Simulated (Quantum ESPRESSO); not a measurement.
Quantum ESPRESSO is run on TeO2 (P2_12_12_1, 12 atoms in the cell), and the run fails. The aim is a self-consistent single point with DFT, PBEsol, plane waves, GBRV 1.5 ultrasoft (PBESOL) pseudopotentials.

Input as run:

```fortran
&control
  calculation = 'scf'
  prefix = 'scf'
  outdir = './tmp'
  pseudo_dir = './'
  tprnfor = .true.
  tstress = .true.
/
&system
  ibrav = 0
  nat = 12
  ntyp = 2
  ecutwfc = 40
  ecutrho = 200
  occupations = 'fixed'
  nbnd = 40
  celldm(1) = 8.328552
/
&electrons
  conv_thr = 1.0d-9
  mixing_beta = 0.3
/
ATOMIC_SPECIES
Te   127.6000  te_pbesol_v1.uspp.F.UPF
O     15.9990  o_pbesol_v1.2.uspp.F.UPF
ATOMIC_POSITIONS angstrom
Te    1.66053089    0.14544687    5.25691972
Te    0.54310911    4.72551313    0.89266472
Te    3.86417089    2.29003313    3.47159028
Te    2.74674911    2.58092687    7.83584528
O     3.40074539    0.69391696    4.70553974
O     3.21017461    4.17704304    0.34128474
O     1.19710539    1.74156304    4.02297026
O     1.00653461    3.12939696    8.38722526
O     0.75783180    3.68916769    2.42093953
O     1.44580820    1.18179232    6.78519453
O     2.96147180    3.61727232    6.30757047
O     3.64944820    1.25368769    1.94331547
K_POINTS automatic
4 3 2  0 0 0
CELL_PARAMETERS bohr
   8.32855216     0.00000000     0.00000000
   0.00000000     9.20478036     0.00000000
   0.00000000     0.00000000    16.49449338
```

The program printed (abridged):

```
 %%%%%%%%%%%%%%%%%%%%%%%%%%%%%%%%%%%%%%%%%%%%%%%%%%%%%%%%%%%%%%%%%%%%%%%%%%%%%%
     Error in routine cell_base_init (1):
     lattice parameter specified twice
 %%%%%%%%%%%%%%%%%%%%%%%%%%%%%%%%%%%%%%%%%%%%%%%%%%%%%%%%%%%%%%%%%%%%%%%%%%%%%%

     stopping ...
```

Q: From the messages shown, name the fault and mend the input.

A: The fault is the cell or its scale given twice. Two definitions of the lattice conflict. To fix it, keep one definition. The program stopped before any SCF iteration.

The sound input it was made from differs as follows (other fixes are possible):
```diff
-  celldm(1) = 8.328552
```

With that input, the run converged in 14 iterations: free energy E − TS -4940.0765 eV; top of the valence band (on the code's own zero) 5.16 eV; gap on the k-point mesh 3.19 eV; pressure 10.37 GPa; largest force (vector length) 2.382 eV/Å (DFT, PBEsol, plane waves, GBRV 1.5 ultrasoft (PBESOL) pseudopotentials).

On the sound input: the starting cell comes from a database of computed structures (which also holds hypothetical and non-ambient phases and stackings), without a prior relaxation at this level. Spin-orbit coupling is off. With a pressure of about 10 GPa the cell is away from its equilibrium volume at this level. Forces in this geometry exceed 1 eV/Å.
